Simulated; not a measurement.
Substrate model: Si(100) 2x1 dimer surface, one row of 4 dimers, 5 layers, bottom layer H-capped and fixed, every top atom capped by H; cell 7.7 x 15.3 Å; one H replaced by OH; about 5 Å thick over the host's atoms, 24 atoms held; the lower dihydride is canted and the layers over it are shifted sideways by a few tenths of an Å, alike in all states. These are PBE-D3(BJ) (plane waves to 420 eV, PAW) values and carry that method's errors. k mesh 2 x 1 x 1. The slab states were run without spin polarisation. Results hold for this slab, coverage and mesh. No zero-point or entropy terms are included. Each state was relaxed from one prepared geometry.

One H2O a cell is brought to the surface left by an earlier step (SiCl4 exchanges a ligand with a surface O-H group and HCl forms), after HCl has left. Relaxed result near the molecule:

```csv
atom,x (Å),y (Å),z (Å)
Si(34),4.070,8.309,7.564
O(63),4.757,8.284,9.106
Si(a0),4.298,8.314,10.652
Cl(a1),5.974,8.319,11.808
Cl(a2),3.161,9.959,11.043
Cl(a3),3.189,6.633,11.073
O(b0),3.248,7.969,14.322
H(b1),4.205,8.051,14.462
H(b2),3.171,7.275,13.647
```

What is the adsorption energy against the free H2O and the slab before, and how much of it is dispersion?

-0.10 eV (negative: bound); the D3 term gives -0.07 eV of it. Its closest contacts to the rest of the cell: H(b2)...Cl(a3) 2.65 Å, H(b1)...Cl(a1) 3.20 Å, H(b2)...Si(a0) 3.36 Å.
